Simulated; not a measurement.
**Effect of tensor shear ε_xy = +0.29 % on KI**

Consider KI in the rock salt structure (space group Fm-3m, No. 225; a = 7.0056 Å). Axes: x, y, z lie along the cube axes.

One thing is altered: tensor shear ε_xy = +0.29 % (engineering shear γ = 0.0058), atoms relaxed at fixed cell.

All numbers come from DFT with PBEsol, PAW potentials and a 420 eV plane-wave cutoff, no SOC. Settings: 8×8×8 k-points, 0.05 eV Fermi–Dirac smearing.

| quantity | base | changed | shift |
|---|---|---|---|
| volume per atom | 42.98 Å³ | 42.98 Å³ | 0.00 Å³ |
| space group | Fm-3m (No. 225) | Immm (No. 71) | – |
| shortest interatomic distance | 3.503 Å | 3.503 Å | 0.000 Å |
| energy relative to the base (free energy F) | 0 meV/atom | 0.0 meV/atom | 0.0 meV/atom |
| pressure (mean of the normal stresses, compression positive) | 0.01 GPa | 0.01 GPa | 0.00 GPa |
| band gap | 3.87 eV | 3.87 eV | -0.008 eV |
| gap character | direct at Γ | direct at Γ | – |
| electron mass | 0.32 mₑ (at Γ) | 0.32 mₑ (at Γ) | – |
| valence-band top at Γ (three highest levels, from the VBM) | 0.00, 0.00, 0.00 eV | 0.00, -0.01, -0.02 eV | – |
| valley order (the lowest conduction-band minima on the path, energy above the VBM, named in the base's zone) | Γ 3.87 eV; X along ⟨100⟩ 4.79 eV | Γ 3.87 eV; X along [001] 4.78 eV; X along [100] 4.78 eV | – |
| stress (xx, yy, zz, yz, xz, xy; compression positive) | – | (0.01, 0.01, 0.01, 0.00, 0.00, -0.02) GPa | – |

Cost of the whole job for the changed cell (relaxation, final SCF and bands): very roughly 40 core-seconds.

Spin-orbit coupling, missing from the scalar runs, can matter with I. The cells carry an imposed strain or load. Masses are band curvatures over ±0.01 Å⁻¹ around the edge. No phonon test of stability was made. Labels are those of the standard path for the cell's own space group.
